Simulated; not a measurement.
Abridged output:

```
Relaxation: its limit of steps is 50 (relax.max_steps)
Pseudopotential: Zr, paw, valence charge 12
Pseudopotential: Se, paw, valence charge 16
Crystal: 3 atoms, lattice volume = 67.796 Å³
Basis set: ecut = 420 eV, 1335 PW (Γ), exchange–correlation on 50×50×80 points (8 copies of the dense FFT grid, shifted against one another)
Bands: 27, of which v1, the nominal top of the filled ones, is band 22 counted from 1 (21 counted from 0)
Symmetry: 2 space group operations
k-points: 1624 of 3240
Functional: x = pbesol(κ = 0.804, μ = 0.12345679012345678), c = pbesol(β = 0.046)
SCF iter   1: F=—  HF=-14982.271082 eV  |F-HF|=—  |Δ(HF+E_count)|=         —  Δρ=2.51e-3  dr2=4.51e-3  ethr=1.77e-3  ⟨swp⟩=5.2  Hψ=169896  notcnv=0
SCF iter   2: F=—  HF=-14982.270052 eV  |F-HF|=—  |Δ(HF+E_count)|=   1.03e-3  Δρ=1.48e-3  dr2=1.57e-3  ethr=1.02e-5  ⟨swp⟩=2.3  Hψ=91525  notcnv=0
SCF 1 converged in 9 iterations: F = -14982.269925 eV  dr2 = 2.00e-10
relax step   1: F+E_penalty+E_count = -14982.26992486 eV  Δ(F+E_penalty+E_count) = +0.000e0 eV  max|allowed force component| = 1.182e-1 eV/Å  Δτ_max = 0.0000 Å  (9 SCF iters, accepted)
Crystal: 3 atoms, lattice volume = 67.796 Å³
SCF iter   1: F=—  HF=-14982.272117 eV  |F-HF|=—  |Δ(HF+E_count)|=         —  Δρ=2.94e-3  dr2=4.09e-3  ethr=9.59e-6  ⟨swp⟩=2.0  Hψ=142273  notcnv=0
SCF iter   2: F=—  HF=-14982.271034 eV  |F-HF|=—  |Δ(HF+E_count)|=   1.08e-3  Δρ=1.65e-3  dr2=1.48e-3  ethr=9.30e-6  ⟨swp⟩=1.0  Hψ=43848  notcnv=0
SCF 2 converged in 8 iterations: F = -14982.270535 eV  dr2 = 2.51e-10
relax step   2: F+E_penalty+E_count = -14982.27053538 eV  Δ(F+E_penalty+E_count) = -6.105e-4 eV  max|allowed force component| = 9.946e-2 eV/Å  Δτ_max = 0.0374 Å  (8 SCF iters, accepted)
Crystal: 3 atoms, lattice volume = 67.796 Å³
SCF iter   1: F=—  HF=-14982.272763 eV  |F-HF|=—  |Δ(HF+E_count)|=         —  Δρ=1.37e-3  dr2=8.89e-4  ethr=2.02e-5  ⟨swp⟩=2.2  Hψ=89248  notcnv=0
SCF iter   2: F=—  HF=-14982.272535 eV  |F-HF|=—  |Δ(HF+E_count)|=   2.28e-4  Δρ=7.71e-4  dr2=3.22e-4  ethr=2.02e-6  ⟨swp⟩=1.0  Hψ=56840  notcnv=0
SCF 3 converged in 8 iterations: F = -14982.272416 eV  dr2 = 2.90e-10
relax step   3: F+E_penalty+E_count = -14982.27241625 eV  Δ(F+E_penalty+E_count) = -1.881e-3 eV  max|allowed force component| = 5.699e-3 eV/Å  Δτ_max = 0.0174 Å  (8 SCF iters, accepted)
Crystal: 3 atoms, lattice volume = 67.796 Å³
SCF iter   1: F=—  HF=-14982.272432 eV  |F-HF|=—  |Δ(HF+E_count)|=         —  Δρ=6.08e-5  dr2=2.27e-6  ethr=4.74e-8  ⟨swp⟩=2.0  Hψ=82155  notcnv=0
SCF iter   2: F=—  HF=-14982.272418 eV  |F-HF|=—  |Δ(HF+E_count)|=   1.35e-5  Δρ=3.17e-5  dr2=6.89e-7  ethr=5.15e-9  ⟨swp⟩=1.0  Hψ=56840  notcnv=0
SCF 4 converged in 6 iterations: F = -14982.272418 eV  dr2 = 1.26e-10
relax step   4: F+E_penalty+E_count = -14982.27241797 eV  Δ(F+E_penalty+E_count) = -1.718e-6 eV  max|allowed force component| = 3.954e-3 eV/Å  Δτ_max = 0.0008 Å  (6 SCF iters, accepted)
SCF converged after 6 iterations
Free energy (F): -14982.272418 eV
Internal energy: -14982.257501 eV  (E = F + TS)
E sigma→0 (E₀):  -14982.264959 eV
Entropy (-TS):   -0.014917 eV (-4.972 meV/atom)
Fermi energy:    10.700636 eV
  E_disp       = -1.238768  (pairwise vdW)
--- Forces (eV/Å), atoms counted from 1 ---
  atom   1  Zr     0.00000000     0.00000000     0.00000000
  atom   2  Se     0.00015181     0.00027499     0.00395359
  atom   3  Se    -0.00015181    -0.00027499    -0.00395359
--- Stress (GPa, compression-positive) ---
       -1.286879       0.281420       0.135159
        0.281420       1.154285       0.238813
        0.135159       0.238813       0.081945
  P = ⅓ Tr σ = -0.0169 GPa (-0.169 kbar)
--- Relaxed structure (4 steps of the walk, 4 accepted, 0 SCFs on fresh bases) ---
  atoms:
    - { symbol: Zr, position: [0.0, 0.0, 0.0] }
    - { symbol: Se, position: [0.33823452903897194, 0.6726255764204195, 0.2752510707543083] }
    - { symbol: Se, position: [0.6617654709610278, 0.32737442357958013, 0.7247489292456915] }
```

### Question
What was computed, and what are the main results?

### Answer
ZrSe2, 3 atoms in the cell, with PBEsol-D3(BJ)/PAW, without spin-orbit coupling. The last SCF converged to F = -14982.272418 eV, or -4994.0908 eV per atom, at a pressure of -0.02 GPa. The total energy compares only with runs of the same code, potentials and settings.

The cells carry an imposed strain or load. No phonon test of stability was made. The final runs are not spin-polarised. The cell was made from ZrSe₂ in the CdI2 type structure (space group P-3m1, No. 164; layered, stacked along the Cartesian z axis) by this change: strain tensor (xx, yy, zz, yz, xz, xy) = (+1.40, −1.24, −0.09, −0.11, −0.38, −0.34) %.

Keys are those of the program.
